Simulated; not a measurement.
Input:

```
MnSi
1.0
    4.48425     0.00000     0.00000
    0.00000     4.48425     0.00000
    0.00000     0.00000     4.48425
Mn Si
4 4
Cartesian
  1.63020   0.61192   3.87233
  0.61192   3.87233   1.63020
  3.87233   1.63020   0.61192
  2.85405   2.85405   2.85405
  2.93369   3.79269   0.69156
  3.79269   0.69156   2.93369
  0.69156   2.93369   3.79269
  1.55056   1.55056   1.55056
```

Space group of this cell: P2_13. The cell is taken as given; by PBEsol its mean pressure is -2.1 GPa.

Signs of the converged moments (0: under 0.4 μB), in the order of the atoms: + + + + 0 0 0 0.

Imposed collinear ferromagnetic reference state. Couplings at constrained moments on a 10×10×10 mesh. Fermi-Dirac width 0.1 eV. Tables hold the largest couplings alone. The code flags the spin-wave stiffness as unsettled on this mesh, so distant couplings and the temperatures carry a mesh error.

J is given for unit vectors with both (i,j) and (j,i) in the sum; positive is ferromagnetic.

Give the site moments and the largest exchange couplings that the program with PBEsol yields.

Moments (μB, in spheres of 0.41 times each site's shortest bond): Mn1 0.86, Mn2 0.86, Mn3 0.86, Mn4 0.86.

```tsv
site	partner	distance (Å)	neighbours	J (meV)
Mn1	Mn2	2.75	2	6.51
Mn1	Mn3	2.75	2	6.51
Mn1	Mn4	2.75	2	6.51
Mn2	Mn3	2.75	2	6.51
Mn2	Mn4	2.75	2	6.51
Mn3	Mn4	2.75	2	6.51
Mn1	Mn2	5.26	2	-0.65
Mn1	Mn3	5.26	2	-0.65
Mn1	Mn4	5.26	2	-0.65
Mn2	Mn3	5.26	2	-0.65
```

Is this order stable, and what ordering temperature do its couplings give?

Without spin–orbit coupling, the imposed order is stable against small rotations on this mesh, though it was not shown to be the lowest. In real MnSi, the Dzyaloshinskii–Moriya interaction, left out here, twists the ferromagnet into a long-period helix. For the imposed order, its couplings give 95 K (Tyablikov) and 250 K (mean field) for classical moments.
